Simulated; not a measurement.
The parent structure is Nb in the bcc (W type) structure (space group Im-3m, No. 229).

```xyz
1
Lattice="-1.6356 1.6356 1.6356 1.6356 -1.6356 1.6356 1.6356 1.6356 -1.6356" Properties=species:S:1:pos:R:3 pbc="T T T"
Nb     0.0000     0.0000     0.0000
```

Computed with PBEsol/PAW, no SOC.

Base values:

| Property | Result |
|---|---|
| Magnetic state | not spin-polarised |
| Largest site moment | 0.00 μB |
| Volume per atom | 17.50 Å³ |

Now apply this change: Ni takes the place of Nb on all its sites, then cell and atoms are relaxed.

Tabulated Pauling electronegativity and covalent radius: Nb 1.60, 1.64 Å; Ni 1.91, 1.24 Å.

Problem. What happens to the magnetic state, largest site moment and volume per atom?

Solution. The magnetic state becomes ferromagnetic (base: not spin-polarised); the largest site moment goes from zero to 0.55 μB; the volume per atom drops by 7.04 Å³ to 10.46 Å³.

The magnetic state is the one reached from the starting moments; the real material's order can differ, and small cells can't hold many antiferromagnetic ones. No phonon test of stability was made. For Ni in this form, whether it has been made was not checked. The Ni moment was started at 2.0 μB and shrank to 0.55 μB, still ferromagnetic. Spin-polarised in the final run: Ni; the other runs are not. This is not the structure that Ni has at room temperature and ambient pressure.
